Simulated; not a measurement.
# By hand: formation energy of MoW (CsCl type, Pm-3m) from the elements

Consider the formation energy of MoW (CsCl type, Pm-3m) from the elements. Reaction: W (bcc) + Mo (bcc) → MoW (CsCl type). The sign is products less reactants. The value is per atom of the solid.

MoW (CsCl type, Pm-3m), 2 atoms in the cell; this is a structure built by hand that this text hasn't matched to a measured one; spin state with PBE: run without spin. Conventional cell: a = b = c = 3.1719 Å, α = β = γ = 90.00°.

Method: PAW, neutral cells at 0 K with nuclei at rest, on structures from PBE. The program runs with its default PAW set. Other levels take these structures. The lattices are those relaxed with PBE, so at other levels the solids can be strained. A dispersion term (D3(BJ), or D4 for r2SCAN) was computed beside these levels and is taken off wherever the name lacks it. Spin-orbit coupling is left out.

Total energies of the cells in eV, at zero smearing width. They compare only within one column; the weights balance every element.

```tsv
cell	atoms	weight	r2SCAN
MoW (CsCl type)	2	+1	-15364.90638
W (bcc)	1	−1	-10397.29610
Mo (bcc)	1	−1	-4967.59646
```

r2SCAN: (-15364.90638) − (-10397.29610) − (-4967.59646) = -0.014 eV; dividing by 2 atoms gives -0.0069 eV/atom.

What follows from the r2SCAN value: A formula unit of MoW has 2 atoms, so it forms with -0.0069 × 2 = -0.014 eV.
